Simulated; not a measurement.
Terminations of the (000-1) surface of wurtzite GaN (N plane on top), measured from the surface '2x2 with 3 H on 4 top atoms'. Atoms come from or go to: Al: fcc Al, Ga: alpha gallium, H: ½ H2(g), Mg: hcp Mg, O: ½ O2(g). ΔE is the energy of forming the row's surface from that one (negative: more stable at these reservoirs); the vacuum level's shift is aligned on the shared bottom. No zero-point or thermal terms. These are constructed structures in small cells; real faces may alloy, dewet or reconstruct in larger ones, and not all known structures of the face are among them. Slabs of about 14 Å, Fermi-Dirac smearing of 0.025 eV. Bottom of the slabs: H caps. Relaxed from the named starts with such symmetry as they have, on meshes of like density; energies extrapolated to zero smearing; spin only where a row says so; no spin-orbit coupling, no U. Brackets mark spin-polarised runs, whose order is one that fits the cell; moments are per 2x2 cell in every row. Where a second, spin-polarised start was run, the lower counts. A dash marks a value that is undefined for that row (no clear gap, or no work function of a gapped slab) or was not read reliably on its mesh.

These are PBE (plane waves to 420 eV, PAW) values and carry that method's errors.

| surface | atoms added per 1x1 | ΔE per 1x1 (eV) | slab gap (eV) | shift of the vacuum level (eV) | work function (eV) |
|---|---|---|---|---|---|
| 2x2 O adatom at T4 (2 N–O bonds formed) [spin, 1.0 μB a cell] | -0.75 H, +0.25 O | 1.98 | – | 2.48 | – |
| 2x2 Al adatom at T4 (3 Al–N bonds formed) | +0.25 Al, -0.75 H | 1.12 | 0.65 | 0.09 | – |
| OH on every top atom [spin start, no net moment] | +0.25 H, +1 O | 0.25 | – | 0.97 | – |
| 2x2 Mg adatom at H3 [spin, 1.0 μB a cell] | -0.75 H, +0.25 Mg | 0.95 | – | -0.48 | – |
| 2x2 Ga adatom at H3 | +0.25 Ga, -0.75 H | 1.17 | 0.64 | 0.63 | – |
| 2x2 with 1 H on 4 top atoms [spin, 2.0 μB a cell] | -0.5 H | 1.19 | – | 1.20 | 5.10 |
| 2x2 with 3 H on 4 top atoms | none | 0.00 | 1.90 | 0.00 | – |
| 2x2 Al adatom at H3 | +0.25 Al, -0.75 H | 0.81 | 1.13 | 0.48 | – |
| 2x2 Ga adatom at T1 [spin, 2.0 μB a cell] | +0.25 Ga, -0.75 H | 1.51 | – | 1.23 | 5.11 |
| relaxed from the ideal N-terminated 1x1 [spin, 3.0 μB a cell] | -0.75 H | [?] | – | 1.83 | 5.67 |

Complete the blanks.


- relaxed from the ideal N-terminated 1x1 [spin, 3.0 μB a cell], ΔE per 1x1 (eV): 1.80
